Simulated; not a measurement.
# TiO2: response to strain

Base system: TiO$_{2}$ in the anatase structure (space group I4_1/amd, No. 141).

```xyz
6
Lattice="-1.8849 1.8849 4.7777 1.8849 -1.8849 4.7777 1.8849 1.8849 -4.7777" Properties=species:S:1:pos:R:3 pbc="T T T"
Ti     0.0000     0.0000     4.7777
Ti     1.8849     0.0000     2.3889
O      0.0000     0.0000     2.7953
O      1.8849     0.0000     0.4064
O      1.8849     0.0000     4.3713
O      0.0000     0.0000     6.7602
```

Cartesian axes are those of the cell as printed.

Strains are applied to the cell and any free atomic positions relax; under biaxial strain the out-of-plane vector relaxes too.

Method: DFT with PBEsol, PAW potentials and a 420 eV plane-wave cutoff, without spin-orbit coupling, earlier PAW set.

Notes on the quantities. pressure: mean of the normal stresses, compression positive.

```json
[
 {"case": "base", "volume per atom": "11.32 Å³", "smallest direct gap": "2.44 eV", "pressure": "0.00 GPa"},
 {"case": "biaxial strain −4.24 %, plane normal [001], relaxed out of plane", "volume per atom": "11.14 Å³", "smallest direct gap": "2.84 eV", "pressure": "7.52 GPa"},
 {"case": "biaxial strain −3.66 %, plane normal [001], relaxed out of plane", "volume per atom": "11.16 Å³", "smallest direct gap": "2.78 eV", "pressure": "6.49 GPa"},
 {"case": "biaxial strain +0.75 %, plane normal [001], relaxed out of plane", "volume per atom": "?", "smallest direct gap": "?", "pressure": "?"},
 {"case": "isotropic strain −5.69 %", "volume per atom": "9.49 Å³", "smallest direct gap": "2.71 eV", "pressure": "52.40 GPa"},
 {"case": "isotropic strain +0.20 %", "volume per atom": "11.38 Å³", "smallest direct gap": "2.43 eV", "pressure": "-1.20 GPa"},
 {"case": "uniaxial strain ε_zz = +5.33 %", "volume per atom": "11.92 Å³", "smallest direct gap": "2.44 eV", "pressure": "-8.23 GPa"},
 {"case": "tensor shear ε_xz = +3.65 %", "volume per atom": "11.30 Å³", "smallest direct gap": "2.46 eV", "pressure": "-0.39 GPa"},
 {"case": "tensor shear ε_xy = −3.20 %", "volume per atom": "11.30 Å³", "smallest direct gap": "2.31 eV", "pressure": "0.08 GPa"}
]
```

Q: What belongs in the blanks?

A: 
- biaxial strain +0.75 %, plane normal [001], relaxed out of plane, volume per atom: 11.36 Å³
- biaxial strain +0.75 %, plane normal [001], relaxed out of plane, smallest direct gap: 2.40 eV
- biaxial strain +0.75 %, plane normal [001], relaxed out of plane, pressure: -1.43 GPa

No phonon test of stability was made. The final runs are not spin-polarised.
